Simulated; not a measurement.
Mg₂Ge (Fm-3m) under hydrostatic pressure: electron conductivity mass by r2SCAN with spin-orbit coupling, rigid bands (plane waves, PAW). The unloaded cell, whose axes the loads refer to:

```
Mg2Ge
1.0
    0.00000     3.18342     3.18342
    3.18342     0.00000     3.18342
    3.18342     3.18342     0.00000
Mg Ge
2 1
Direct
  0.75000   0.75000   0.75000
  0.25000   0.25000   0.25000
  0.00000   0.00000   0.00000
```

```tsv
hydrostatic pressure (GPa)	volume per atom (Å³)	electron conductivity mass (mₑ)
-2	22.36	0.275
0	21.51	?
2	20.80	0.261
5	19.92	0.254
```

Q: Fit a straight line to ln(electron conductivity mass) against the load over the rows given, and predict the row at 0 GPa.

A: The means are x̄ = 1.667 GPa and ȳ = -1.3349; Σ(x − x̄)(y − ȳ) = -0.2822 and Σ(x − x̄)² = 24.67, so the slope is -1.14 % per GPa, and the rows given lie within 0.45 % of the line. At 0 GPa the line gives 0.268 mₑ; the calculation gives 0.267 mₑ, 0.47 % from it.

Masses are for dilute carriers at 300 K, harmonic means over directions unless an axis is named. Stresses and pressures are the targets of the relaxation. The structure type is held at every load. Geometry: cell and atoms relaxed with r2SCAN.
